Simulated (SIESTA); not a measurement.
# Several settings converged on a (001) slab of MoS2 (cut from a parent of space group no. 194; 6 atoms in the cell)

```yaml
crystal:
  lattice:
    - [3.14420, 0.00000, 0.00000]
    - [-1.57210, 2.72296, 0.00000]
    - [0.00000, 0.00000, 23.27670]
  atoms:
    - { symbol: Mo, position: [0.66667, 0.33333, 0.63145] }
    - { symbol: Mo, position: [0.33333, 0.66667, 0.36855] }
    - { symbol: S, position: [0.66667, 0.33333, 0.43638] }
    - { symbol: S, position: [0.33333, 0.66667, 0.69927] }
    - { symbol: S, position: [0.33333, 0.66667, 0.56362] }
    - { symbol: S, position: [0.66667, 0.33333, 0.30073] }
```

Base method: GGA PBE, numerical atomic orbitals DZP, PseudoDojo PBE standard norm-conserving potentials (rewritten from UPF to PSML) (SIESTA).

Base settings: XC.functional = GGA; XC.authors = PBE; potentials = PseudoDojo PBE standard; PAO.BasisSize = DZP; PAO.EnergyShift = 0.005 Ry; MeshCutoff = 350 Ry; kgrid.MonkhorstPack = 4 4 1; OccupationFunction = FD; ElectronicTemperature = 10 meV; MaxSCFIterations = 150.

**The vacuum**

The mesh stays at the base's, so the ladder's end is converged at best in this setting alone.

Only quantities that move along the ladder and can be compared are tabulated; forces are left out, as grid noise moves with the cell.

| vacuum between outermost atoms (Å) | free energy less the last step's (meV/atom) |
|---|---|
| 3.0 | -4.42 |
| 4.0 | -9.10 |
| 5.0 | -0.99 |
| 6.0 | 0.04 |
| 7.0 | 0.03 |
| 8.0 | 0.01 |
| 10.0 | 0.04 |
| 12.0 | -0.02 |
| 14.0 | 0.01 |
| 17.0 | 0.00 |
| 20.0 | 0.02 |
| 25.0 | 0.01 |
| 30.0 | 0.00 |

Smallest vacuum between outermost atoms (Å) that holds the free energy within 0.5 meV/atom of the last step, with all finer ones: 6.0; the step before is off by 0.99 meV/atom.

**The k-point mesh**

Only quantities that move along the ladder and can be compared are tabulated.

```csv
kgrid.MonkhorstPack,free energy less the last step's (meV/atom),largest difference of a force vector from the last step's (eV/Å)
2 2 1,298.73,0.619
3 3 1,-4.33,0.207
4 4 1,-19.52,0.039
5 5 1,0.62,0.014
6 6 1,-0.02,0.003
8 8 1,0.07,0.000
9 9 1,0.02,0.000
10 10 1,0.00,0.000
12 12 1,0.00,0.000
14 14 1,0.00,0.000
16 16 1,0.00,0.000
19 19 1,0.00,0.000
23 23 1,0.00,0.000
```

Coarsest kgrid.MonkhorstPack that holds the free energy within 0.5 meV/atom of the last step, with all finer ones: 6 6 1; the step before is off by 0.62 meV/atom.

Coarsest kgrid.MonkhorstPack that holds the forces within 0.02 eV/Å of the last step, with all finer ones: 5 5 1; the step before is off by 0.039 eV/Å.

**The cutoff of the real-space grid**

The mesh stays at the base's, so the ladder's end is converged at best in this setting alone.

Only quantities that move along the ladder and can be compared are tabulated.

```csv
MeshCutoff,largest difference of a force vector from the last step's (eV/Å)
175 Ry (188 Ry used),0.014
210 Ry (215 Ry used),0.004
245 Ry (294 Ry used),0.002
298 Ry (319 Ry used),0.002
350 Ry (372 Ry used),0.003
420 Ry (423 Ry used),0.002
525 Ry (535 Ry used),0.002
700 Ry (752 Ry used),0.000
```

Coarsest MeshCutoff that holds the forces within 0.005 eV/Å of the last step, with all finer ones: 210 Ry (215 Ry used); the step before is off by 0.014 eV/Å.

On the base run: the starting cell has typed, rounded lattice constants, without a prior relaxation at this level. The slab is cut from that crystal, and its faces are unrelaxed. Its lattice was rescaled by up to half a per cent. Spin polarisation is off. Values carry the incompleteness of an atom-centred basis.

Left out of this page: 1 run of the series outside the window shown, repeating another row's setting, or not comparable.
